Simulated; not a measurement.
Consider the following.

End structure of I on the 1x1 (111) surface of fcc Pt, one in a 2x2 cell, started at the site 'hollow Pt-Pt-Pt over Pt at depth 2.3 Å':

```yaml
crystal:
  lattice:
    - [5.61443, 0.00000, 0.00000]
    - [-2.80721, 4.86224, 0.00000]
    - [0.00000, 0.00000, 26.00000]
  atoms:
    - { symbol: Pt, position: [0.16667, 0.33333, 0.36788] }
    - { symbol: Pt, position: [0.16667, 0.83333, 0.36788] }
    - { symbol: Pt, position: [0.66667, 0.33333, 0.36788] }
    - { symbol: Pt, position: [0.66667, 0.83333, 0.36788] }
    - { symbol: Pt, position: [0.33333, 0.16667, 0.45641] }
    - { symbol: Pt, position: [0.33333, 0.66667, 0.45641] }
    - { symbol: Pt, position: [0.83333, 0.16667, 0.45641] }
    - { symbol: Pt, position: [0.83333, 0.66667, 0.45641] }
    - { symbol: Pt, position: [0.99870, 0.00130, 0.54405] }
    - { symbol: Pt, position: [0.99870, 0.49740, 0.54405] }
    - { symbol: Pt, position: [0.50260, 0.00130, 0.54405] }
    - { symbol: Pt, position: [0.50000, 0.50000, 0.54310] }
    - { symbol: Pt, position: [0.16252, 0.33126, 0.63358] }
    - { symbol: Pt, position: [0.16667, 0.83333, 0.63068] }
    - { symbol: Pt, position: [0.66874, 0.33126, 0.63358] }
    - { symbol: Pt, position: [0.66874, 0.83748, 0.63358] }
    - { symbol: I, position: [0.50000, 0.50000, 0.71862] }
```

Set-up: 17 atoms, 6.9 Å thick at the start under the adsorbate (thin: gaps and levels are the slab's own); mesh 6x6x1; 0.1 eV smearing; dipole correction on; 8 atoms held, the rest relaxed; symmetry of the start imposed; no spin, no spin-orbit, no U, no dispersion correction. At the end it is bonded to 3 Pt. In PBE this state lies 0.08 eV over the lowest of the starts that converged ('bridge Pt-Pt (span 2.8 Å)').

A negative adsorption energy means that the adsorbate is more stable on the surface than in its reference.

Problem. Predict the change of the step from the bottom to the top vacuum level, against the clean slab from PBE.

Solution. -1.15 eV

Problem. Predict the adsorption energy against ½ I2(g) from PBE.

Solution. -1.26 eV

Problem. What work function of the top face does PBE give?

Solution. 4.54 eV
